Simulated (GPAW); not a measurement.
**How a calculation on ZrGeSe (P4/nmm, 6 atoms in the cell) responds to its settings**

```cif
data_Ge2Se2Zr2
_chemical_formula_sum 'Zr2 Se2 Ge2'
_space_group_name_H-M_alt 'P4/nmm :1'
_space_group_IT_number 129
_space_group_name_Hall 'P 4ab 2ab -1ab'
_cell_length_a 3.70600
_cell_length_b 3.70600
_cell_length_c 8.27100
_cell_angle_alpha 90.000
_cell_angle_beta 90.000
_cell_angle_gamma 90.000
loop_
_space_group_symop_operation_xyz
  'x, y, z'
  '-y+1/2, x+1/2, z'
  '-x, -y, z'
  'y+1/2, -x+1/2, z'
  'x+1/2, -y+1/2, -z'
  '-y, -x, -z'
  '-x+1/2, y+1/2, -z'
  'y, x, -z'
  '-x+1/2, -y+1/2, -z'
  'y, -x, -z'
  'x+1/2, y+1/2, -z'
  '-y, x, -z'
  '-x, y, z'
  'y+1/2, x+1/2, z'
  'x, -y, z'
  '-y+1/2, -x+1/2, z'
loop_
_atom_site_label
_atom_site_type_symbol
_atom_site_symmetry_multiplicity
_atom_site_Wyckoff_symbol
_atom_site_fract_x
_atom_site_fract_y
_atom_site_fract_z
_atom_site_occupancy
Zr1 Zr 2 c 0.00000 0.50000 0.26300 1
Se1 Se 2 c 0.50000 0.00000 0.38000 1
Ge1 Ge 2 a 0.00000 0.00000 0.00000 1
```

Base run A: LDA (Perdew-Wang 92), GPAW PAW datasets LDA (gpaw-data 1.0.1) (GPAW), self-consistent single point.

Its settings: mode = pw; ecut = 550 eV; xc = LDA; kpts = 5 5 2; mesh shift (steps) = 0 0 0; occupations.name = methfessel-paxton; occupations.width = 0.05 eV; occupations.order = 1; nbands = -10; convergence.density = 1e-05 e/electron; convergence.energy = 1e-05 eV/electron; symmetry.symmorphic = false; symmetry.tolerance = 0.0005; maxiter = 150.

The starting cell comes from a database of published, mostly measured structures (it also holds non-ambient and calculated ones), without a prior relaxation at this level. In the base run, with a pressure of about -4 GPa the cell is away from its equilibrium volume at this level. Without a gap this mesh is coarse (it stands for a supercell whose shortest vector is 17 Å).

ΔF is the free energy per atom less that of run A. A dash stands where there is no value to compare (another energy zero or no entropy term, no result, no spin, no clean gap, or a mesh too coarse for one). 

| run | convergence.bands | ΔF (meV/atom) | pressure (GPa) | largest force (eV/Å) | ending |
|---|---|---|---|---|---|
| A | default | 0.00 | -4.42 | 0.093 | converged |
| B | all | – | – | – | not converged |
| C | -2 | 0.00 | -4.43 | 0.093 | converged |
| D | -4 | 0.00 | -4.42 | 0.093 | converged |

Run D against A: The free energy stays essentially unchanged (within 1 meV/atom), the pressure stays at -4.42 GPa and the largest force stays at 0.093 eV/Å.

Run C against A: The free energy is nearly the same (within 1 meV/atom), the pressure moves little (-4.42 to -4.43 GPa) and the largest force stays at 0.093 eV/Å.
